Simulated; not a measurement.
## WO3: pressure series

The reference is WO3 (space group P6/mmm, No. 191; a = 7.442 Å, c = 3.826 Å).

Cell and atoms are relaxed at each pressure.

Method: PBE (plane waves to 420 eV, PAW, no spin-orbit coupling).

```tsv
variant	width of the top valence band	density	smallest direct gap	band gap	electron mass
base	1.07 eV	6.29 g/cm³	1.39 eV	0.66 eV	0.16 mₑ along c, 0.34 mₑ across (at Γ)
pressure −2 GPa	1.06 eV	6.22 g/cm³	1.36 eV	0.64 eV	0.16 mₑ along c, 0.35 mₑ across (at Γ)
pressure −1 GPa	1.07 eV	(withheld)	(withheld)	0.65 eV	0.16 mₑ along c, 0.35 mₑ across (at Γ)
pressure 0.3 GPa	1.08 eV	6.30 g/cm³	1.39 eV	0.66 eV	0.16 mₑ along c, 0.34 mₑ across (at Γ)
pressure 0.7 GPa	1.08 eV	6.32 g/cm³	1.40 eV	0.66 eV	0.16 mₑ along c, 0.34 mₑ across (at Γ)
pressure 1.5 GPa	1.08 eV	6.35 g/cm³	1.41 eV	0.67 eV	0.16 mₑ along c, 0.34 mₑ across (at Γ)
pressure 3 GPa	1.10 eV	6.40 g/cm³	1.42 eV	0.68 eV	0.16 mₑ along c, 0.34 mₑ across (at Γ)
pressure 7.5 GPa	1.13 eV	6.55 g/cm³	1.47 eV	0.70 eV	0.16 mₑ along c, 0.33 mₑ across (at Γ)
pressure 10 GPa	1.14 eV	6.63 g/cm³	1.49 eV	0.72 eV	0.16 mₑ along c, 0.33 mₑ across (at Γ)
```

Task: Complete the table.

Result: 
- pressure −1 GPa, density: 6.26 g/cm³
- pressure −1 GPa, smallest direct gap: 1.38 eV

Spin-orbit coupling, missing from the scalar runs, can matter with W. Load acts through the strain it causes; cell and atoms are relaxed under it. Effective masses come from finite differences of ±0.01 Å⁻¹. Whether these cells are dynamically stable was not tested. Competing high-pressure phases were not computed.

The program is a quantum-chemistry and plane-wave code.
